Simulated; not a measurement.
Start of a relaxation of Pb(S,Se,Te) alloy cell Pb16S4Se7Te5 (rock salt start), prepared with a machine-learned potential:

```yaml
crystal:
  lattice:
    - [-6.27593, 6.27501, 6.27517]
    - [6.27469, -6.27433, 6.27324]
    - [6.27564, 6.27404, -6.27449]
  atoms:
    - { symbol: Pb, position: [0.00720, 0.25066, 0.74349] }
    - { symbol: Pb, position: [0.01635, 0.50380, 0.50101] }
    - { symbol: Pb, position: [0.00978, 0.75685, 0.26615] }
    - { symbol: Pb, position: [0.24999, 0.99057, 0.74012] }
    - { symbol: Pb, position: [0.00036, 0.00635, 0.00656] }
    - { symbol: Pb, position: [0.22822, 0.24003, 0.50059] }
    - { symbol: Pb, position: [0.22199, 0.49271, 0.24937] }
    - { symbol: Pb, position: [0.48373, 0.76026, 0.75798] }
    - { symbol: Pb, position: [0.24602, 0.74925, 0.98343] }
    - { symbol: Pb, position: [0.49006, 0.00060, 0.51042] }
    - { symbol: Pb, position: [0.49962, 0.23162, 0.23171] }
    - { symbol: Pb, position: [0.76142, 0.50003, 0.76156] }
    - { symbol: Pb, position: [0.49253, 0.48919, 0.98132] }
    - { symbol: Pb, position: [0.77698, 0.76713, 0.51002] }
    - { symbol: Pb, position: [0.76794, 0.01758, 0.24994] }
    - { symbol: Pb, position: [0.74931, 0.24388, 0.00526] }
    - { symbol: Te, position: [0.49940, 0.75231, 0.24851] }
    - { symbol: S, position: [0.49989, 0.99971, 0.99702] }
    - { symbol: Se, position: [0.49768, 0.24614, 0.75063] }
    - { symbol: Se, position: [0.75533, 0.49885, 0.25009] }
    - { symbol: Te, position: [0.49576, 0.49880, 0.50128] }
    - { symbol: Te, position: [0.75170, 0.75278, 0.00246] }
    - { symbol: Se, position: [0.75085, 0.00343, 0.75396] }
    - { symbol: S, position: [0.99744, 0.24981, 0.25135] }
    - { symbol: Te, position: [0.75433, 0.25149, 0.49995] }
    - { symbol: Se, position: [0.99865, 0.49881, 0.00060] }
    - { symbol: Se, position: [0.00515, 0.75122, 0.74970] }
    - { symbol: Se, position: [0.24718, 0.99855, 0.25008] }
    - { symbol: S, position: [0.00387, 0.00244, 0.50129] }
    - { symbol: Te, position: [0.24742, 0.24556, 0.99518] }
    - { symbol: S, position: [0.24715, 0.49915, 0.74662] }
    - { symbol: Se, position: [0.24671, 0.75046, 0.50235] }
```

Computed with PBE (plane waves to 420 eV, PAW). Spin–orbit coupling is left out. Its k-point mesh 3×3×3, Fermi–Dirac width 0.01 eV.

Held fixed: nothing of the cell; free forces relaxed under 0.03 eV/Å.

**Question.** What does it relax into, and how much energy is released?

**Answer.** The energy falls by 0.243 eV, and the end has space group P1.

```yaml
crystal:
  lattice:
    - [-6.28930, 6.29665, 6.28651]
    - [6.28830, -6.29616, 6.28503]
    - [6.29113, 6.29799, -6.28602]
  atoms:
    - { symbol: Pb, position: [0.00472, 0.25060, 0.74593] }
    - { symbol: Pb, position: [0.00798, 0.50164, 0.50012] }
    - { symbol: Pb, position: [0.00582, 0.75401, 0.25963] }
    - { symbol: Pb, position: [0.25030, 0.99542, 0.74519] }
    - { symbol: Pb, position: [0.99991, 0.00477, 0.00498] }
    - { symbol: Pb, position: [0.23788, 0.24471, 0.49966] }
    - { symbol: Pb, position: [0.23264, 0.49558, 0.25150] }
    - { symbol: Pb, position: [0.49013, 0.75556, 0.75373] }
    - { symbol: Pb, position: [0.24826, 0.74922, 0.99024] }
    - { symbol: Pb, position: [0.49307, 0.99883, 0.50609] }
    - { symbol: Pb, position: [0.50007, 0.23718, 0.23711] }
    - { symbol: Pb, position: [0.75762, 0.50039, 0.75754] }
    - { symbol: Pb, position: [0.49360, 0.49324, 0.98706] }
    - { symbol: Pb, position: [0.76843, 0.76176, 0.50632] }
    - { symbol: Pb, position: [0.76104, 0.01104, 0.25024] }
    - { symbol: Pb, position: [0.74970, 0.24660, 0.00275] }
    - { symbol: Te, position: [0.50006, 0.74973, 0.24992] }
    - { symbol: S, position: [0.49992, 0.99975, 0.99771] }
    - { symbol: Se, position: [0.49895, 0.24850, 0.75042] }
    - { symbol: Se, position: [0.75223, 0.49946, 0.24978] }
    - { symbol: Te, position: [0.50013, 0.49983, 0.49983] }
    - { symbol: Te, position: [0.74965, 0.75018, 0.00029] }
    - { symbol: Se, position: [0.75102, 0.00187, 0.75207] }
    - { symbol: S, position: [0.99796, 0.24928, 0.25082] }
    - { symbol: Te, position: [0.74932, 0.24946, 0.50011] }
    - { symbol: Se, position: [0.99982, 0.49947, 0.00005] }
    - { symbol: Se, position: [0.00244, 0.75091, 0.75018] }
    - { symbol: Se, position: [0.24829, 0.99906, 0.24961] }
    - { symbol: S, position: [0.00304, 0.00179, 0.50131] }
    - { symbol: Te, position: [0.24998, 0.25068, 0.00096] }
    - { symbol: S, position: [0.24735, 0.49911, 0.74770] }
    - { symbol: Se, position: [0.24868, 0.75035, 0.50114] }
```
